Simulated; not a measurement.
A worked fit of the energy of slabs against their depth, with one run withheld: the (001) slab of KBr (cut from a parent of space group no. 225; 4 atoms in the cell)

```yaml
crystal:
  lattice:
    - [4.64357, 0.00000, 0.00000]
    - [-4.64357, 4.64357, 0.00000]
    - [0.00000, 0.00000, 17.28349]
  atoms:
    - { symbol: Br, position: [0.00000, 0.50000, 0.59499] }
    - { symbol: Br, position: [0.00000, 0.00000, 0.40501] }
    - { symbol: K, position: [0.00000, 0.00000, 0.59499] }
    - { symbol: K, position: [0.00000, 0.50000, 0.40501] }
```
(The smallest cell of the table.)

Computed with PBE (plane waves, PAW).

Base settings: basis.ecutwfc = 420 eV; kpoints.mp_grid.grid = 5 5 1; hamiltonian.xc = pbe; hamiltonian.pseudopotentials = {kind: paw} (the program's default PAW files); scf.occupations.method = fermi_dirac; scf.occupations.width = 0.01 eV.

The starting cell has typed, rounded lattice constants, without a prior relaxation at this level. The slab is cut from that crystal, and its faces are unrelaxed. Its lattice was rescaled by up to half a per cent. Spin polarisation is off, though cut faces can carry moments; a gap of a slab can lie between surface states.

Deep slabs follow E = 2Aγ + N·e, so a straight line through E against N gives the surface energy without a separate bulk run; a round N·e is taken off to keep the numbers short. The area A is 21.563 Å².

```
atoms N  E − N·(-2162.233 eV) (eV)
-------  -------------------------
4                           0.2026
8                           0.1548
12                          0.1051
16                               ?
20                          0.0057
```

Q: Fit the line to the 4 rows given and predict the withheld one.

A: Means: x̄ = 11.000, ȳ = 0.11705. Σ(x − x̄)(y − ȳ) = -1.726 and Σ(x − x̄)² = 140.0, so b = -0.01233 and a = ȳ − b·x̄ = 0.25268; γ = a/2A = 0.094 J/m² (unrelaxed) and e = -2162.2453 eV per atom. The largest residual of the fitted rows is 0.00076. At x = 16 the line gives 0.0554 eV. The run gave 0.0554 eV, a miss of 0.0000 eV. The rows were chosen because the form fits them, the withheld one included, so this shows the method and is no test of the form.

Keys are those of the program.
